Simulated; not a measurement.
Worked example: self-consistent single point of CsTiMnOF₅ (Imma, 18 atoms in the cell) in the unnamed code.

Method of the run: PBEsol, default PAW files made with PBE (plane waves; the unnamed code).

```
CELL_PARAMETERS angstrom
      6.59276    -3.69757     0.00000
      6.59276     3.69757     0.00000
     -4.42191     0.00000     6.22518
ATOMIC_POSITIONS crystal
  Cs 0.12019 0.12019 0.87019
  Cs 0.87981 0.87981 0.12981
  Ti 0.50000 0.00000 0.50000
  Ti 0.00000 0.50000 0.50000
  Mn 0.50000 0.50000 0.00000
  Mn 0.50000 0.50000 0.50000
  O  0.77427 0.77427 0.52427
  O  0.22573 0.22573 0.47573
  F  0.58156 0.58156 0.83156
  F  0.41844 0.41844 0.16844
  F  0.39872 0.84586 0.19024
  F  0.60128 0.15414 0.80976
  F  0.15414 0.60128 0.80976
  F  0.84586 0.39872 0.19024
  F  0.39871 0.84587 0.55434
  F  0.60129 0.15413 0.44566
  F  0.15413 0.60129 0.44566
  F  0.84587 0.39871 0.55434
```
Moments meant for the start (each program seeds them in its own way; μB, in the order of the atoms Cs Cs Ti Ti Mn Mn O O F F F F F F F F F F): 0.0 0.0 0.0 0.0 4.0 4.0 0.0 0.0 0.0 0.0 0.0 0.0 0.0 0.0 0.0 0.0 0.0 0.0.

Reference input (self-consistent single point, DFT, PBEsol, plane waves, default PAW files made with PBE): basis.ecutwfc = 420 eV; kpoints.mp_grid.grid = 3 3 3; hamiltonian.xc = pbesol; hamiltonian.pseudopotentials = {kind: paw} (the program's default PAW files); magnetization.spin_polarized = true; scf.occupations.method = gaussian; scf.occupations.width = 0.02 eV. This run's input differs from it in these lines:

Unnamed-code input:
```diff
@@ -26,3 +26,3 @@
 basis:
-  ecutwfc: 420.0 eV
+  ecutwfc: 170.0 eV
 kpoints:
```

Log, with long lists cut:

```
SCF iter   1: F=—  HF=-32775.511807 eV  |F-HF|=—  |Δ(HF+E_count)|=         —  Δρ=2.19e-1 (↑2.16e-1 ↓2.19e-1)  dr2=3.72e2  dr2_m=2.74e0  M=6.000 μB ∫|m|=6.809 μB  β_m=0.30  ethr=3.10e-3  ⟨swp⟩=5.6  Hψ=7053  notcnv=0  defer=39
Mixer restart at iter 1: flushing history
all-band conjugate gradients solve this SCF's bands
preconditioner: auto → Kerker (q_TF=auto, 2.437 Å⁻¹)
   [... lines left out ...]
SCF iter  21: F=—  HF=-32680.526042 eV  |F-HF|=—  |Δ(HF+E_count)|=   5.28e-9  Δρ=2.37e-6 (↑1.39e-6 ↓2.37e-6)  dr2=4.55e-8  dr2_m=3.55e-9  M=0.000 μB ∫|m|=9.461 μB  β_m=0.96  ethr=1.30e-10  ⟨swp⟩=2.0  Hψ=2734  notcnv=0  defer=300
SCF iter  22: F=-32680.526042 eV  HF=-32680.526042 eV  |F-HF|=5.34e-9  |Δ(HF+E_count)|=   1.70e-9  Δρ=9.63e-7 (↑9.63e-7 ↓6.87e-7)  dr2=1.07e-8  dr2_m=1.43e-10  M=0.000 μB ∫|m|=9.461 μB  ethr=2.95e-11  ⟨swp⟩=9.1  Hψ=8741  notcnv=0
SCF 1 converged in 22 iterations: F = -32680.526042 eV  dr2 = 1.07e-8
WARN: the starting moments were not kept: 1 of 2 ended reversed and 1 kept their direction, counting a site from 0.1 μB …
   [... lines left out ...]
Absolute magnetization: 9.4735 μB (∫|ρ↑−ρ↓|, with the PAW one-centre terms)
Free energy (F): -32680.526042 eV
Fermi energy:    6.186815 eV
   [... lines left out ...]
  atom  18  F     -2.39698561     0.06173949     0.49849245
--- Stress (GPa, compression-positive) ---
       12.025815       0.000000      -0.880310
        0.000000      11.906540       0.000000
       -0.880310       0.000000      12.643238
  P = ⅓ Tr σ = 12.1919 GPa (121.919 kbar)
  The stress holds the Pulay correction. Without it, at fixed plane waves, as pw.x and ABINIT print it: P = -488.6206 GPa
```

The run converged in 22 iterations. Against the reference run the free energy rises by 17.8 eV/atom, the pressure goes from -3.91 to 12.19 GPa, the largest force goes from 0.324 to 2.449 eV/Å and the gap on the mesh goes from 1.289 to 0.995 eV.

The starting cell comes from a database of computed structures (which also holds hypothetical and non-ambient phases and stackings), without a prior relaxation at this level. The magnetic order is the one reached from the typed start; others were not searched systematically. The program warned that a starting moment was not kept. The largest force of 2.449 eV/Å is mostly an artefact of the low cutoff, since the same geometry gives 0.324 eV/Å at 420 eV. The unnamed code's pressure includes its estimate of the finite-basis (Pulay) stress. Without the estimate this run gives -488.62 GPa. The cutoff lies below the one recommended for these files.

Cost on one core of a shared machine: roughly 30 s.
